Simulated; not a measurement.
Start of a relaxation of (SrTe)6/(BaSe)6 rock salt (001) superlattice on SrTe:

```xyz
24
Lattice="4.7518 0.0000 0.0000 0.0000 4.7518 0.0000 0.0000 0.0000 40.0650" Properties=species:S:1:pos:R:3 pbc="T T T"
Sr     0.0000     0.0000     0.0000
Te     2.3759     2.3759     0.0000
Sr     2.3759     2.3759     3.3600
Te     0.0000     0.0000     3.3600
Sr     0.0000     0.0000     6.7200
Te     2.3759     2.3759     6.7200
Sr     2.3759     2.3759    10.0800
Te     0.0000     0.0000    10.0800
Sr     0.0000     0.0000    13.4400
Te     2.3759     2.3759    13.4400
Sr     2.3759     2.3759    16.8000
Te     0.0000     0.0000    16.8000
Ba     0.0000     0.0000    20.1388
Se     2.3759     2.3759    20.1388
Ba     2.3759     2.3759    23.4563
Se     0.0000     0.0000    23.4563
Ba     0.0000     0.0000    26.7738
Se     2.3759     2.3759    26.7738
Ba     2.3759     2.3759    30.0913
Se     0.0000     0.0000    30.0913
Ba     0.0000     0.0000    33.4087
Se     2.3759     2.3759    33.4087
Ba     2.3759     2.3759    36.7263
Se     0.0000     0.0000    36.7263
```

All values below come from PBE (plane waves to 420 eV, PAW). No spin–orbit coupling. Its k-point mesh 5×5×1, Fermi–Dirac width 0.01 eV.

Held fixed: cell quantities a, b, angles; free forces relaxed under 0.02 eV/Å.

### Question
What does it relax into, and how much energy is released?

### Answer
The energy falls by 0.061 eV, and the end has space group P4/nmm, which the start had and the run cannot lower.

```xyz
24
Lattice="4.7518 0.0000 0.0000 0.0000 4.7518 0.0000 0.0000 0.0000 40.0871" Properties=species:S:1:pos:R:3 pbc="T T T"
Sr     0.0000     0.0000    -0.0510
Te     2.3759     2.3759     0.0529
Sr     2.3759     2.3759     3.3882
Te     0.0000     0.0000     3.3455
Sr     0.0000     0.0000     6.7138
Te     2.3759     2.3759     6.7355
Sr     2.3759     2.3759    10.0954
Te     0.0000     0.0000    10.0738
Sr     0.0000     0.0000    13.4211
Te     2.3759     2.3759    13.4638
Sr     2.3759     2.3759    16.8603
Te     0.0000     0.0000    16.7564
Ba     0.0000     0.0000    20.1877
Se     2.3759     2.3759    20.1164
Ba     2.3759     2.3759    23.4599
Se     0.0000     0.0000    23.4850
Ba     0.0000     0.0000    26.7939
Se     2.3759     2.3759    26.7830
Ba     2.3759     2.3759    30.1025
Se     0.0000     0.0000    30.1134
Ba     0.0000     0.0000    33.4365
Se     2.3759     2.3759    33.4114
Ba     2.3759     2.3759    36.7087
Se     0.0000     0.0000    36.7800
```
